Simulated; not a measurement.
The reference is HfC in the rock salt structure (space group Fm-3m, No. 225; a = 4.651 Å; relaxed with 0.1 eV smearing). Axes: x, y, z lie along the cube axes.

All numbers come from PBE, without spin-orbit coupling.

Strains are applied to the cell and any free atomic positions relax; under biaxial strain the out-of-plane vector relaxes too.

One change was made to it. Results:

```tsv
quantity	base	after
pressure (mean of the normal stresses, compression positive)	0.0 GPa	1.5 GPa
energy relative to the base (free energy F)	0 meV/atom	+0.7 meV/atom
```

Question: Name the change that was made.
A. biaxial strain +0.42 %, plane normal [111], relaxed out of plane
B. biaxial strain +1.67 %, plane normal [111], relaxed out of plane
C. biaxial strain −0.42 %, plane normal [111], relaxed out of plane
D. biaxial strain −2.08 %, plane normal [111], relaxed out of plane

Answer: C, biaxial strain −0.42 %, plane normal [111], relaxed out of plane. For comparison, the pressure in the other runs: biaxial strain −2.08 %, plane normal [111], relaxed out of plane gives 7.8 GPa; biaxial strain +1.67 %, plane normal [111], relaxed out of plane gives -5.4 GPa; biaxial strain +0.42 %, plane normal [111], relaxed out of plane gives -1.4 GPa.

Stability against distortions was not tested. The final runs are not spin-polarised.
